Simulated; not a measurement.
```yaml
crystal:
  lattice:
    - [4.07496, 0.00000, 0.00000]
    - [-2.03748, 3.52902, 0.00000]
    - [0.00000, 0.00000, 41.82522]
  atoms:
    - { symbol: Be, position: [0.00000, 0.00000, 0.99275] }
    - { symbol: Te, position: [0.00000, 0.00000, 0.05130] }
    - { symbol: Be, position: [0.33333, 0.66667, 0.07017] }
    - { symbol: Te, position: [0.33333, 0.66667, 0.12884] }
    - { symbol: Be, position: [0.66667, 0.33333, 0.14783] }
    - { symbol: Te, position: [0.66667, 0.33333, 0.20658] }
    - { symbol: Be, position: [0.00000, 0.00000, 0.22551] }
    - { symbol: Te, position: [0.00000, 0.00000, 0.28393] }
    - { symbol: Hg, position: [0.33333, 0.66667, 0.32054] }
    - { symbol: S, position: [0.33333, 0.66667, 0.37964] }
    - { symbol: Hg, position: [0.66667, 0.33333, 0.40555] }
    - { symbol: S, position: [0.66667, 0.33333, 0.46566] }
    - { symbol: Hg, position: [0.00000, 0.00000, 0.49110] }
    - { symbol: S, position: [0.00000, 0.00000, 0.55149] }
    - { symbol: Hg, position: [0.33333, 0.66667, 0.57662] }
    - { symbol: S, position: [0.33333, 0.66667, 0.63723] }
    - { symbol: Hg, position: [0.66667, 0.33333, 0.66210] }
    - { symbol: S, position: [0.66667, 0.33333, 0.72290] }
    - { symbol: Hg, position: [0.00000, 0.00000, 0.74750] }
    - { symbol: S, position: [0.00000, 0.00000, 0.80851] }
    - { symbol: Hg, position: [0.33333, 0.66667, 0.83284] }
    - { symbol: S, position: [0.33333, 0.66667, 0.89408] }
    - { symbol: Hg, position: [0.66667, 0.33333, 0.91846] }
    - { symbol: S, position: [0.66667, 0.33333, 0.98040] }
```

All values below come from PBE (plane waves to 420 eV, PAW). No spin–orbit coupling; with elements this heavy it can move edges by tenths of an eV. Its k-point mesh 9×9×1, Fermi–Dirac width 0.01 eV.

Q: This cell holds two materials in layers. Name them, and give its gap.

A: A (111) superlattice of 4 double layers of BeTe and 8 of HgS (both in the zinc blende type), in-plane lattice that of Ge; the cell holds Be4Te4Hg8S8 (HgS held in this type, which need not be the stable form).
The strain of bulk BeTe held on this lattice, in plane and along the normal is +1.75 %, then -0.66 % and the strain of bulk HgS held on this lattice, in plane and along the normal is -3.82 %, then +3.37 %. The PBE gap of the superlattice over the mesh and listed points off it is under 0.05 eV, a closing that PBE's small gaps can cause.
